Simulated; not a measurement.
# Sr: response to strain

The reference is Sr in the fcc (Cu type) structure (space group Fm-3m, No. 225; a = 5.923 Å). Axes: x, y, z lie along the cube axes.

Strains are applied to the cell and any free atomic positions relax; under biaxial strain the out-of-plane vector relaxes too; under stress the whole cell relaxes.

Computed with plane-wave PAW DFT at the PBEsol level (unnamed code 420 eV), no spin-orbit coupling.

Notes on the quantities. energy relative to the base: free energy F.

```tsv
change	volume per atom	energy relative to the base
base	51.93 Å³	0 meV/atom
biaxial strain −1.14 %, plane normal [001], relaxed out of plane	[?]	[?]
biaxial strain +2.16 %, plane normal [110], relaxed out of plane	53.77 Å³	+4.2 meV/atom
biaxial strain +0.88 %, plane normal [111], relaxed out of plane	[?]	+0.8 meV/atom
uniaxial stress, 0.5 GPa tension along x	52.62 Å³	+3.7 meV/atom
uniaxial stress, 1 GPa tension along x	[?]	+12 meV/atom
```

Problem. Complete the table.

Solution. 
- biaxial strain −1.14 %, plane normal [001], relaxed out of plane, volume per atom: 51.50 Å³
- biaxial strain −1.14 %, plane normal [001], relaxed out of plane, energy relative to the base: +0.5 meV/atom
- biaxial strain +0.88 %, plane normal [111], relaxed out of plane, volume per atom: 52.72 Å³
- uniaxial stress, 1 GPa tension along x, volume per atom: 53.24 Å³

A biaxial case was relaxed in a doubled cell and then solved in the primitive one. Stability under load was not tested beyond the relaxation.
